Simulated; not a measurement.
Cell and atoms of amorphous Si24O51Mo:

```
CELL_PARAMETERS angstrom
     10.44649     0.00000     0.00000
      0.00000    10.44649     0.00000
      0.00000     0.00000    10.44649
ATOMIC_POSITIONS crystal
  Si 0.82940 0.68138 0.29133
  Si 0.08446 0.33334 0.02781
  Si 0.17491 0.19677 0.46454
  Si 0.94344 0.32382 0.61576
  Si 0.74297 0.46003 0.44242
  Si 0.94135 0.91343 0.46701
  Si 0.86148 0.05799 0.72936
  Si 0.58747 0.12687 0.61673
  Si 0.98885 0.07084 0.00326
  Si 0.66046 0.66250 0.64084
  Si 0.88188 0.52999 0.06475
  Si 0.59373 0.84090 0.25412
  Si 0.68988 0.32831 0.19956
  Si 0.21103 0.14024 0.17632
  Si 0.18547 0.74687 0.79992
  Si 0.46829 0.17762 0.06465
  Si 0.59772 0.00903 0.86378
  Si 0.91946 0.58696 0.77558
  Si 0.49278 0.88111 0.51424
  Si 0.20044 0.92625 0.57667
  Si 0.41222 0.55437 0.72873
  Si 0.81413 0.05206 0.23837
  Si 0.38768 0.32539 0.58064
  Si 0.30956 0.32475 0.85078
  O  0.38200 0.22961 0.94753
  O  0.30652 0.28248 0.45564
  O  0.51773 0.08052 0.75198
  O  0.49509 0.82568 0.37000
  O  0.84851 0.54494 0.36387
  O  0.53279 0.03056 0.50610
  O  0.87483 0.78891 0.39468
  O  0.36643 0.11199 0.16543
  O  0.97193 0.02164 0.85805
  O  0.80722 0.66713 0.69694
  O  0.39396 0.48154 0.59192
  O  0.55660 0.61020 0.74593
  O  0.05928 0.29114 0.51215
  O  0.48187 0.84884 0.13637
  O  0.74622 0.99398 0.83272
  O  0.77715 0.20255 0.22835
  O  0.55634 0.28822 0.12870
  O  0.16783 0.87901 0.72253
  O  0.02366 0.46723 0.07426
  O  0.18624 0.28998 0.13783
  O  0.68006 0.71288 0.24841
  O  0.76832 0.43369 0.11407
  O  0.93312 0.20416 0.71331
  O  0.65636 0.56221 0.52213
  O  0.39028 0.45763 0.84792
  O  0.16343 0.35219 0.89448
  O  0.16054 0.12778 0.32381
  O  0.52740 0.86062 0.87427
  O  0.89613 0.66191 0.15060
  O  0.68011 0.96840 0.24914
  O  0.96553 0.45863 0.69843
  O  0.34381 0.86785 0.55478
  O  0.19548 0.08095 0.56791
  O  0.88635 0.00851 0.10705
  O  0.60131 0.80209 0.59729
  O  0.05069 0.67094 0.80433
  O  0.47525 0.62823 0.00185
  O  0.30933 0.27056 0.70546
  O  0.13258 0.04830 0.07402
  O  0.30423 0.66647 0.73824
  O  0.73774 0.11829 0.63134
  O  0.65070 0.39099 0.33717
  O  0.85296 0.55929 0.91423
  O  0.81609 0.35595 0.52980
  O  0.90734 0.94955 0.61561
  O  0.53335 0.26965 0.58154
  O  0.90097 0.02986 0.36762
  O  0.25120 0.78299 0.94579
  O  0.97107 0.22829 0.00956
  O  0.09506 0.87423 0.47189
  O  0.56602 0.07059 0.00360
  Mo 0.42517 0.77930 0.98878
```

Methods: PBE, scalar-relativistic without spin-orbit coupling; r2SCAN, scalar-relativistic without spin-orbit coupling; HSE06, scalar-relativistic without spin-orbit coupling. Neutral PBE cell, which sets geometry, pressure and energy: sampling: a 2×2×2 Γ-centred mesh; Fermi-Dirac width 0.02 eV; no spin polarisation. Exact exchange is cut at the faces of this 10 Å cell, which leaves hybrid gaps a finite-size error.

It comes from a melt-quench run on a machine-learned potential (CHGNet), relaxed afterwards by DFT. O atoms were pushed apart during the dynamics, to hinder bonds among them. The hot cell started wider than the set density and was brought back towards it in steps. It is the lowest in DFT energy of 2 quenches. It is a model cell: composition and starting density were chosen by hand, and all elements were melted together. No dispersion term was used. Cooling ran many orders faster than in experiment, which tends to leave more defects and strain. One small periodic cell is one sample of the glass; other quenches scatter about these values. The volume was free in the relaxation, at fixed shape.

Task: Give the pressure and the spacing of the highest filled and lowest empty levels.

Result: 
```yaml
Pressure on a 2×2×2 Γ-centred mesh: -0.02 GPa
Largest force and stress component on that mesh (the relaxation ran on the zone centre alone): 0.03 eV/Å and 1.3 GPa
Gap between localised states on a 2×2×2 Γ-centred mesh (PBE): 1.65 eV
Gap between localised states at the zone centre (PBE): 1.66 eV
Gap between localised states at the zone centre (r2SCAN): 1.95 eV
Gap between localised states at the zone centre (HSE06): 3.11 eV
Distance between the nearest levels spread over more than a fifth of the atoms or a third of the atoms of their main element (six at least) (PBE, zone centre): 5.43 eV
```

Task: At PBE and the zone centre, how localised are the states just below and above the Fermi level (participation number: the atoms over which a state spreads)?

Result: The highest filled state is spread over 5.0 atoms' worth, largest on O33, with weights by element (charge in smoothed Voronoi cells) O 0.94, Si 0.06, Mo 0.00. The lowest empty state is spread over 2.9 atoms' worth, largest on Mo76, with weights by element (charge in smoothed Voronoi cells) Mo 0.55, O 0.42, Si 0.03.

At PBE the levels at both edges of the gap are localised (band-tail or defect states), and the nearest spread-out levels lie 5.4 eV apart at the zone centre.

Bonds are counted up to Si-Si 2.60 Å, Si-O 1.96 Å, Si-Mo 2.74 Å, O-O 1.58 Å, O-Mo 2.42 Å, Mo-Mo 3.04 Å. Two cations that share two anions don't count as bonded, nor two that share one unless they lie closer than Si-Si 2.38 Å, Si-Mo 2.66 Å, Mo-Mo 2.95 Å.

Added carriers, by PBE, scalar-relativistic without spin-orbit coupling on the zone centre alone. Charged cells keep the cell fixed and stand in a uniform background, with no image correction, at a width of 0.01 eV; where the count is odd the moment is locked at 1 μB, unless the neutral cell bore moments. Each starts from the undistorted neutral geometry alone. PBE's self-interaction favours spread-out carriers, so it can miss traps that a hybrid finds.

Task: What happens at PBE when the cell takes an extra electron and the atoms relax?

Result: Relaxation lowers the charged cell by 0.86 eV. The largest moves are O61 0.42 Å, O64 0.41 Å, O72 0.28 Å, Mo76 0.22 Å. The level that holds the added charge spreads over 2.5 atoms' worth, most on Mo76 (weight 0.60): a localised (trapped) carrier, which neighbours of that atom can share. No bond crosses its cut-off with a change of over 0.15 Å (metal-metal contacts aside). Made neutral again at that geometry, the cell lies +0.83 eV from the neutral start (a closed shell was imposed there, with levels 0.16 eV apart, so this is an upper bound).

Task: What happens at PBE when the cell takes a hole and the atoms relax?

Result: Relaxation lowers the charged cell by 0.33 eV. The largest moves are O47 0.26 Å, O37 0.11 Å, O65 0.11 Å, Si7 0.10 Å. The level that was emptied spreads over 4.0 atoms' worth, most on O65 (weight 0.37): a localised (trapped) carrier, which neighbours of that atom can share. No bond crosses its cut-off with a change of over 0.15 Å (metal-metal contacts aside). Made neutral again at that geometry, the cell lies +0.77 eV from the neutral start (a closed shell was imposed there, with levels 0.16 eV apart, so this is an upper bound).

A PBE run started with 1 μB on atoms that lack a bond or may hold spare charge lost its moments; other starts weren't tried.
